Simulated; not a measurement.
```yaml
crystal:
  lattice:
    - [11.00000, 0.00000, 0.00000]
    - [0.00000, 11.00000, 0.00000]
    - [0.00000, 0.00000, 3.34495]
  atoms:
    - { symbol: Li, position: [0.50000, 0.50000, 0.00000] }
    - { symbol: H, position: [0.50000, 0.50000, 0.50000] }
```

All values below come from PBE+D3(BJ) (plane waves to 420 eV, PAW). Mesh 1×1×46. No spin polarisation. It repeats along c; a and b span vacuum. A hypothetical model. Symmetry and one short period hold its shape; lower forms weren't sought.

Q: Tabulate the highest filled level along the axis, from the valence top.

A: 
```csv
k (2π/c),v1 (eV)
0.000,-0.06
0.042,-0.06
0.083,-0.06
0.125,-0.05
0.167,-0.04
0.208,-0.03
0.250,-0.03
0.292,-0.02
0.333,-0.01
0.375,-0.01
0.417,0.00
0.458,0.00
0.500,0.00
```
The empty levels all lie within 1 eV of the vacuum level or above it.
